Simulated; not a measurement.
Starting structure for a constructed model of the (0001) surface of wurtzite CdSe, Cd-terminated, 2x2 Al adatom at T4 (bottom of the slab: 2 H on 4 bottom sites).

```xyz
35
Lattice="8.7657 0.0000 0.0000 -4.3828 7.5913 0.0000 0.0000 0.0000 31.0000" Properties=species:S:1:pos:R:3 pbc="T T T"
Se     2.1914     1.2652     9.6640
Se     6.5743     1.2652     9.6640
Se     0.0000     5.0609     9.6640
Se     4.3828     5.0609     9.6640
Cd     0.0000     2.5304    10.5529
Cd     4.3828     2.5304    10.5529
Cd    -2.1914     6.3261    10.5529
Cd     2.1914     6.3261    10.5529
Se     0.0000     2.5304    13.2413
Se     4.3828     2.5304    13.2413
Se    -2.1914     6.3261    13.2413
Se     2.1914     6.3261    13.2413
Cd     2.1914     1.2652    14.1302
Cd     6.5743     1.2652    14.1302
Cd     0.0000     5.0609    14.1302
Cd     4.3828     5.0609    14.1302
Se     2.1914     1.2652    16.8187
Se     6.5743     1.2652    16.8187
Se     0.0000     5.0609    16.8187
Se     4.3828     5.0609    16.8187
Cd     0.0000     2.5304    17.7075
Cd     4.3828     2.5304    17.7075
Cd    -2.1914     6.3261    17.7075
Cd     2.1914     6.3261    17.7075
Se     0.0000     2.5304    20.3960
Se     4.3828     2.5304    20.3960
Se    -2.1914     6.3261    20.3960
Se     2.1914     6.3261    20.3960
Cd     2.1914     1.2652    21.2849
Cd     6.5743     1.2652    21.2849
Cd     0.0000     5.0609    21.2849
Cd     4.3828     5.0609    21.2849
H      2.1914     1.2652     8.0940
H      4.3828     5.0609     8.0940
Al     0.0000     2.5304    22.9060
```

These are PBE (plane waves to 420 eV, PAW) values and carry that method's errors.

Model: 35-atom slab, 14.8 Å thick at the start with caps and adatoms, 3x3x1 mesh, Fermi-Dirac 0.025 eV, dipole correction, 8 atoms held, the rest relaxed; start symmetry kept, larger cells not searched; spin-polarised, no spin-orbit, no U. Held atoms (counted from 1): 9, 10, 11, 12, 13, 14, 15, 16.

Question: Which atoms move most when this structure relaxes, how far, and what energy is gained?

Answer: the energy falls by 1.81 eV. The run ends with a moment of 0.8 μB a cell, a value that depends on the mesh. In PBE it is, or lies within 0.01 eV a 1x1 cell of, the lowest of the 2 structures of its composition computed so far; subsurface sites and larger cells were not tried. Moves over a fifth of the largest (Å, atoms counted from 1):

```csv
atom,Δx,Δy,Δz
Cd32,-0.01,0.01,-0.60
Cd30,0.06,-0.11,0.50
Cd31,0.13,0.00,0.50
Cd29,-0.18,0.11,-0.34
H33,0.04,-0.03,0.40
H34,0.05,-0.03,0.39
Se25,-0.13,0.07,-0.32
Se1,-0.03,0.02,0.30
Se4,-0.03,0.02,0.29
Cd5,-0.26,0.15,-0.01
Cd8,-0.26,0.15,0.00
Cd21,0.03,-0.02,-0.28
Se2,0.03,-0.02,-0.27
Se3,0.03,-0.02,-0.27
Al35,-0.19,0.11,-0.14
Cd6,0.22,-0.12,0.01
Cd7,0.22,-0.13,0.01
Se26,0.03,-0.09,0.15
Se27,0.09,0.01,0.15
Se28,-0.08,0.05,0.10
```

Path of the relaxation:

```json
[
 {"step": "1", "E − E_final (eV)": "1.814"},
 {"step": "3", "E − E_final (eV)": "0.314"},
 {"step": "4", "E − E_final (eV)": "0.129"},
 {"step": "6", "E − E_final (eV)": "0.091"},
 {"step": "7", "E − E_final (eV)": "0.064"},
 {"step": "9", "E − E_final (eV)": "0.010"},
 {"step": "10", "E − E_final (eV)": "0.003"},
 {"step": "12", "E − E_final (eV)": "0.000"}
]
```
